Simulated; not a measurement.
Tunnelling through a barrier is set by its complex band structure: the current falls as exp(−2κd) with the smallest κ.

Here is the system:

```xyz
3
Lattice="3.6693 0.0000 0.0000 -1.8346 3.1777 0.0000 0.0000 0.0000 5.8075" Properties=species:S:1:pos:R:3 pbc="T T T"
Sn     0.0000     0.0000     0.0000
S      0.0000     2.1185     1.4783
S      1.8346     1.0592     4.3291
```

The cell was relaxed by PBE-D3(BJ).

Transport runs along the normal of the first two printed cell vectors, the (001) plane of the conventional cell.

The gap is the functional's own, uncorrected, and κ follows it; spin-orbit coupling is left out. Mid-gap means the computed energy nearest the middle.

Predict the band gap and the smallest decay constant κ at mid-gap from the program with r2SCAN.

Gap 1.56 eV on a 12×12×6 mesh; κ = 0.154 1/Å, at the zone centre.
